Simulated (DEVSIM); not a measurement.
Device: TiN/AlN/p-Si capacitor, at 450 K.

Layer 1 from the left is AlN, thickness (nm) 29.0. Layer 2 from the left is Si, thickness (nm) 6100, Na (cm⁻³) 8.9e15.

Metal gate on the left, work function 4.7 eV. Fixed charge at the semiconductor interface -1.7e11 cm⁻² (in units of +e); no interface traps.

The device is made up for the run: typed textbook-type constants, with dimensions and the other settings drawn at random. Values at 300 K; Nc and Nv go as T^1.5, mobilities as T to minus their exponent, the gap by Varshni's rule with the affinity fixed.

AlN: gap (eV) 6.1, affinity (eV) 1.9, permittivity 8.5. Si: gap (eV) 1.124, affinity (eV) 4.05, permittivity 11.7, Nc (cm⁻³) 2.86e19, Nv (cm⁻³) 3.1e19, Varshni α (eV/K) 0.000473, Varshni β (K) 636.

Simulated with DEVSIM: 1D Poisson equation in equilibrium, Boltzmann statistics, complete ionisation; no quantum confinement or tunnelling. Metal contacts follow the ideal Schottky-Mott rule: no Fermi-level pinning, no interface dipoles.

### Question
What does the simulation give for the minimum of the low-frequency capacitance, the flat-band voltage?

### Answer
minimum of the low-frequency capacitance 0.0468 μF/cm²; flat-band voltage 0.01 V.
